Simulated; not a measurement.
A structure of GaSe on GaSe (facing atoms over hollows or bridges) off equilibrium:

```yaml
crystal:
  lattice:
    - [3.77091, 0.00000, 0.00000]
    - [-1.88546, 3.26571, 0.00000]
    - [0.00000, 0.00000, 30.70000]
  atoms:
    - { symbol: Se, position: [0.66667, 0.33333, 0.29316] }
    - { symbol: Ga, position: [0.33333, 0.66667, 0.33127] }
    - { symbol: Ga, position: [0.33333, 0.66667, 0.41140] }
    - { symbol: Se, position: [0.66667, 0.33333, 0.44951] }
    - { symbol: Se, position: [0.33333, 0.66667, 0.55049] }
    - { symbol: Ga, position: [0.66667, 0.33333, 0.58860] }
    - { symbol: Ga, position: [0.66667, 0.33333, 0.66873] }
    - { symbol: Se, position: [0.33333, 0.66667, 0.70684] }
```

All values below come from PBE+D3(BJ) (plane waves to 420 eV, PAW). Spin–orbit coupling is left out. Its k-point mesh 9×9×1, Fermi–Dirac width 0.01 eV. A dipole correction is on.

Task: What forces act on the atoms (eV/Å, in the order given)?

Result: 
| atom | Fx | Fy | Fz |
|---|---|---|---|
| Se1 | 0.000 | 0.000 | -0.081 |
| Ga2 | 0.000 | 0.000 | 0.176 |
| Ga3 | 0.000 | 0.000 | -0.164 |
| Se4 | 0.000 | 0.000 | 0.028 |
| Se5 | 0.000 | 0.000 | -0.028 |
| Ga6 | 0.000 | 0.000 | 0.165 |
| Ga7 | 0.000 | 0.000 | -0.176 |
| Se8 | 0.000 | 0.000 | 0.080 |
